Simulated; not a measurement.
Consider a (001) superlattice of 6 layers of BaSe and 6 of KBr (both in the rock salt type), in-plane lattice that of BaSe; the cell holds Ba6Se6K6Br6. Offsets are the edge of KBr less that of BaSe.

All values below come from PBE (plane waves to 420 eV, PAW). No spin–orbit coupling; PBE gaps are too small against experiment. Its k-point mesh 5×5×1, Fermi–Dirac width 0.01 eV.

Question: Predict its period, gap and band alignment.

Answer: The period is 40.15 Å, the in-plane lattice vector is 4.707 Å and the strain of bulk KBr held on this lattice, in plane and along the normal is -0.67 %, then +0.29 %. The PBE gap of the superlattice over the mesh and listed points off it comes out as 2.06 eV, the valence offset, KBr less BaSe (PBE) is -1.87 eV and the conduction offset, KBr less BaSe (PBE) is +0.44 eV. The alignment (PBE) is type I (straddling).
